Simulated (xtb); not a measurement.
xtb 6.7.1, GFN2-xTB: Zr(OMe)2(NEt2)2 (CC[N](CC)[Zr]([O]C)([O]C)[N](CC)CC), 41 atoms. The geometry is a generated start, not checked to be a minimum at this level.

| Quantity | Result |
|---|---|
| run flags | --grad |
| method | GFN2-xTB |
| --acc | 1 (default) |
| --etemp (K) | 300 (default) |
| basis functions | 92 |
| valence electrons | 92 |

Charge 0 and multiplicity 1 are set for this test and not shown to be the ground state.

One run each on 1 thread. Values of broydamp tried: 0.02, 0.05, 0.1, 0.2, 0.4 (default), 0.6, 0.8, 1.

Predict the course of the SCC iterations along this series.

Fewest SCC iterations, within one of each other: 0.2 with 14, 0.4 (default) with 13, 0.6 with 13, 0.8 with 14, 1 with 14. The count rises to 23 at 0.02. All converge to one solution.

| broydamp | SCC iterations | end |
|---|---|---|
| 0.02 | 23 | same solution |
| 0.05 | 19 | same solution |
| 0.1 | 17 | same solution |
| 0.2 | 14 | same solution |
| 0.4 (default) | 13 | same solution |
| 0.6 | 13 | same solution |
| 0.8 | 14 | same solution |
| 1 | 14 | same solution |
